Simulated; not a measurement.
# Y on the 1x1 (111) surface of rock-salt TiN (cut with top plane N), one in a 2x2 cell, started at the site 'hollow Ti'

Host crystal: rock-salt TiN, a metal or without a clear band gap (PBE).

Method: PBE (plane waves to 420 eV, PAW).

Slab: 29 atoms, 6.9 Å thick at the start under the adsorbate (thin: gaps and levels are the slab's own); k 5x5x1, smearing 0.1 eV, dipole-corrected; 12 atoms held, the rest relaxed; symmetry of the start imposed; no spin, no spin-orbit, no U, no dispersion correction. At the end it is bonded to 3 N + 3 Ti. In PBE it is, or lies within 0.03 eV of, the lowest of the starts that converged.

| Property | Value |
|---|---|
| adsorption energy against an atom of hcp Y | -3.11 eV |
| work function of the top face | 2.10 eV |
| change of the step from the bottom to the top vacuum level, against the clean slab | -4.66 eV |
| energy released by relaxation | 5.21 eV |
| height of the binding atom over the mean of the host atoms within 0.3 Å of the top one | 1.391 Å |
| nearest host atoms of the binding atom | N at 2.15 Å, N at 2.15 Å, N at 2.15 Å |
| largest move of a host atom | 0.18 Å |
| note | in the relaxation the adsorbate left its starting site by 0.9 Å |
| cost | roughly 24 core-minutes |

A negative adsorption energy means that the adsorbate is more stable on the surface than in its reference.
